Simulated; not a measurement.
## Pulling apart fcc Cu on a (111) plane

A periodic column of 6 atoms of fcc Cu on a (111) plane, 12.6 Å high with a cross-section of 5.71 Å², is opened rigidly by δ between two planes (Cu and Cu) that lie 2.10 Å apart in the crystal; no atom relaxes. E is the energy per area over the closed crystal. It reaches 2.64 J/m² at δ = 3.5 Å and 2.653 J/m² at 7 Å, which is taken as W, the work of separation into unrelaxed faces. Rose's binding relation, made for metals, has E = W·[1 - (1 + t)·exp(-t)] with t = δ/λ, so each row gives a t, and t should be a line through zero in δ. At large t a small error in W moves t much: 1 % in W is about 0.05 at t = 3. Computed with PBE (plane waves to 420 eV, PAW). All rows share a 18×18×4 k mesh and Fermi-Dirac smearing of 0.1 eV (energies taken to zero smearing), without spin polarisation or spin-orbit coupling.

```
δ (Å)     t  E (J/m²)
-----  ----  --------
0.30   0.61     0.333
0.45   0.91     0.617
0.60   1.22     0.911
0.80   1.62     1.276
1.00   2.02     1.588
1.70      ?         ?
```

Taking a straight line for t over the 5 complete rows: With u = δ - 0.63, the rows have u = -0.33000, -0.18000, -0.03000, 0.17000, 0.37000. Means: u 0, t 1.276. About the means, the sum of products is 0.62110 and the sum of squares of u is 0.30800; the slope is their ratio. Least squares gives t = 1.276 + 2.017·u. Residuals (row less fit): 0.000, -0.003, 0.005, 0.001, -0.002; standard error 0.003 (degrees of freedom: 3). The slope gives λ = 0.50 Å, and the line's value at δ = 0 is 0.01, where the relation has zero. The relation's largest opening stress is W/(e·λ) = 2.653/(2.718 × 0.50) × 10 = 20 GPa; the steepest step between computed openings has 20 GPa.

Task: Estimate the missing t (δ = 1.70); what did the run itself give?

Result: u = 1.07000, so t = 1.276 + 2.017 × 1.07000 = 3.434. The calculation gives 3.41, 0.024 below the prediction (0.9 % of the range of t in the table). The row lies outside the fitted rows, so this is an extrapolation.

 Openings of 0.15, 1.3, 2.2 and 2.8 Å were run too and aren't shown. Only series are tabulated where E rises all the way to W of 0.6 J/m² or more and the shown t lie near a line through zero, so the table doesn't show how often the relation holds.

In energy, the predicted t means E = 2.653 × [1 - (1 + 3.43)·exp(-3.43)] = 2.27 J/m², against 2.27 J/m² from the run.

Each row is one calculation, so residuals can be the form's limits or numerical noise.
